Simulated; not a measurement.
Results of LDA (PAW) for TmPd3 (Pm-3m, No. 221).

Numerical settings: plane-wave cutoff 520 eV, 14×14×14 k mesh, Fermi–Dirac smearing 0.05 eV, spin-polarised with parallel moments, scalar-relativistic PAW data made under PBE.

Cell (relaxed at this level):

```yaml
crystal:
  lattice:
    - [3.99437, 0.00000, 0.00000]
    - [0.00000, 3.99437, 0.00000]
    - [0.00000, 0.00000, 3.99437]
  atoms:
    - { symbol: Pd, position: [0.00000, 0.50000, 0.50000] }
    - { symbol: Pd, position: [0.50000, 0.00000, 0.50000] }
    - { symbol: Pd, position: [0.50000, 0.50000, 0.00000] }
    - { symbol: Tm, position: [0.00000, 0.00000, 0.00000] }
```

Q: Estimate the bulk modulus that the calculation returns.

A: 
- bulk modulus = 159 GPa

The run finds no gap.

Note: the magnetic order was assumed, not searched for or taken from measurement; the bulk modulus is −V dP/dV from two relaxed cells at ±2 % in volume; the 4f shell is treated without U or exact exchange, so its levels and filling can be wrong.

The run started spin-polarised and ended ferromagnetic.

Spin–orbit coupling is not included.

The computed numbers hold no vibrational or temperature effects.

Computing time: roughly 7 core-minutes.
